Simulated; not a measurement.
(Al,Ti)N: Al7TiN8

A 32-atom cell of (Al,Ti)N started in the rock salt structure, site fractions Al 0.875, Ti 0.125, short-range order -0.05 in the first shell of the mixed sites (0 is random, a negative value favours unlike neighbours), space group Fmmm at the end, an ordered arrangement that its symmetry holds.

Method: PBE (plane waves to 420 eV, PAW). No spin–orbit coupling; the runs are not spin-polarised. Its k-point mesh 4×4×4, Fermi–Dirac width 0.05 eV.

* **volume per atom**: 8.65 Å³
* **Al–N bonds**: 2.045 Å on average, from 1.975 to 2.092 (84)
* **N–Ti bonds**: 2.118 Å on average, from 2.074 to 2.201 (12)
* **structure type after relaxation**: still rock salt, slightly distorted: each metal atom keeps six N neighbours

```yaml
crystal:
  lattice:
    - [-4.10156, 4.08460, 4.10156]
    - [4.13216, -4.08460, 4.13216]
    - [4.10156, 4.08460, -4.10156]
  atoms:
    - { symbol: Al, position: [0.00834, 0.25527, 0.75834] }
    - { symbol: Al, position: [0.00167, 0.50075, 0.49908] }
    - { symbol: Al, position: [0.99917, 0.74834, 0.24917] }
    - { symbol: Al, position: [0.25121, 0.00000, 0.74879] }
    - { symbol: Al, position: [0.99879, 0.00000, 0.00121] }
    - { symbol: Al, position: [0.25083, 0.25166, 0.50083] }
    - { symbol: Al, position: [0.24833, 0.49925, 0.25092] }
    - { symbol: Al, position: [0.49917, 0.74834, 0.74917] }
    - { symbol: Al, position: [0.24166, 0.74473, 0.99166] }
    - { symbol: Ti, position: [0.51074, 0.00000, 0.48926] }
    - { symbol: Al, position: [0.49692, 0.25527, 0.24692] }
    - { symbol: Al, position: [0.74908, 0.50075, 0.75167] }
    - { symbol: Al, position: [0.50092, 0.49925, 0.99833] }
    - { symbol: Al, position: [0.75308, 0.74473, 0.50308] }
    - { symbol: Ti, position: [0.73926, 0.00000, 0.26074] }
    - { symbol: Al, position: [0.75083, 0.25166, 0.00083] }
    - { symbol: N, position: [0.48791, 0.72583, 0.23791] }
    - { symbol: N, position: [0.49609, 0.00000, 0.99707] }
    - { symbol: N, position: [0.49891, 0.25528, 0.75637] }
    - { symbol: N, position: [0.75002, 0.50000, 0.24998] }
    - { symbol: N, position: [0.49998, 0.50000, 0.50002] }
    - { symbol: N, position: [0.75109, 0.74472, 0.99363] }
    - { symbol: N, position: [0.75391, 0.00000, 0.75293] }
    - { symbol: N, position: [0.00637, 0.25528, 0.24891] }
    - { symbol: N, position: [0.76209, 0.27417, 0.51209] }
    - { symbol: N, position: [0.99998, 0.50000, 0.00002] }
    - { symbol: N, position: [0.00179, 0.75358, 0.75179] }
    - { symbol: N, position: [0.24707, 0.00000, 0.24609] }
    - { symbol: N, position: [0.00293, 0.00000, 0.50391] }
    - { symbol: N, position: [0.24821, 0.24642, 0.99821] }
    - { symbol: N, position: [0.25002, 0.50000, 0.74998] }
    - { symbol: N, position: [0.24363, 0.74472, 0.50109] }
```
